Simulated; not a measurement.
Step 3 of the relaxation of Ti on the Se site in monolayer 1H WSe2, charge 0: positions (Å) and forces (eV/Å). All values below come from PBE, PAW (plane waves to 420 eV). 3×3×1 Γ-centred k-points, no spin polarisation. The relaxation began from host sites, with small random moves.

```
48
Lattice="13.2809 0.0000 0.0000 -6.6404 11.5016 0.0000 0.0000 0.0000 20.0000" Properties=species:S:1:pos:R:3:forces:R:3 pbc="T T T"
W      0.0903     1.8643     9.8748   -0.5986    0.3822   -0.3434
Ti     1.6636     0.9564    11.6409    0.0016    0.0017    1.6537
Se     1.6658     0.9611     8.1093   -0.0384   -0.0273   -0.3086
W     -1.6372     4.7763    10.0319   -0.0149   -0.0319   -0.0290
Se     0.0769     3.7273    11.6581   -0.0663    0.0827   -0.0373
Se     0.0063     3.8770     8.2877   -0.0038    0.0199    0.0269
W     -3.3224     7.6960    10.0321   -0.0167   -0.0036   -0.0275
Se    -1.6585     6.7091    11.7088   -0.0019    0.0082    0.0126
Se    -1.6655     6.7056     8.3666    0.0035    0.0076    0.0214
W     -4.9791    10.6446     9.8739    0.0183   -0.6922   -0.3631
Se    -3.3752     9.7038    11.6604    0.0631   -0.0927   -0.0548
Se    -3.2787     9.5675     8.2873    0.0167   -0.0128    0.0226
W      3.2333     1.8667     9.8735    0.6495    0.3654   -0.2960
Se     4.8517     0.9467    11.6593    0.1036    0.0339   -0.0354
Se     5.0195     0.9354     8.2881    0.0083   -0.0066    0.0205
W      1.6617     4.7953     9.9838   -0.0054   -0.0356   -0.0500
Se     3.2453     3.7297    11.6581    0.0853    0.0710   -0.0319
Se     3.3192     3.8791     8.2899    0.0071    0.0225    0.0077
W      0.0023     7.6688    10.0334   -0.0035    0.0031   -0.0348
Se     1.6618     6.6927    11.6963    0.0076   -0.0124    0.0133
Se     1.6628     6.7318     8.3419   -0.0041    0.0143    0.0026
W     -1.6581    10.5447     9.9840   -0.0372   -0.0051   -0.0405
Se    -0.0138     9.5953    11.6958   -0.0152    0.0069    0.0133
Se     0.0193     9.5758     8.3429    0.0112   -0.0095   -0.0053
W      6.6171     1.9093    10.0336   -0.0083    0.0211   -0.0260
Se     8.3033     0.9604    11.7096   -0.0036    0.0018    0.0071
Se     8.3019     0.9695     8.3676    0.0013   -0.0017    0.0123
W      4.9642     4.7756    10.0341   -0.0111   -0.0162   -0.0299
Se     6.6242     3.8230    11.7180   -0.0080   -0.0013    0.0136
Se     6.6423     3.8344     8.3754    0.0089    0.0029    0.0083
W      3.3225     7.6694    10.0329   -0.0025   -0.0066   -0.0148
Se     4.9835     6.7099    11.7099   -0.0008    0.0039    0.0092
Se     4.9909     6.7052     8.3687   -0.0041   -0.0018    0.0104
W      1.6615    10.5450    10.0323    0.0132   -0.0063   -0.0122
Se     3.3392     9.5965    11.6947    0.0020   -0.0013    0.0170
Se     3.3036     9.5753     8.3413   -0.0134   -0.0045    0.0005
W      9.9877     1.9095    10.0320    0.0219    0.0207   -0.0261
Se    11.7523     0.9450    11.6573   -0.1108    0.0367   -0.0215
Se    11.5876     0.9365     8.2870   -0.0266   -0.0219    0.0167
W      8.3040     4.7935    10.0566   -0.0086   -0.0019   -0.0474
Se     9.9844     3.8235    11.7169    0.0040   -0.0057    0.0097
Se     9.9641     3.8352     8.3739   -0.0061    0.0000    0.0125
W      6.6473     7.6951    10.0329    0.0269    0.0045   -0.0323
Se     8.3039     6.7357    11.7160   -0.0044   -0.0095    0.0219
Se     8.3030     6.7113     8.3756    0.0003   -0.0039   -0.0015
W      4.9814    10.5440     9.9820    0.0494    0.0037   -0.0564
Se     6.6988     9.7044    11.6579   -0.0700   -0.1010   -0.0334
Se     6.6032     9.5652     8.2861   -0.0189   -0.0016    0.0266
```

The cell's energy here lies 0.12 eV above the relaxed end, reached after 6 steps.
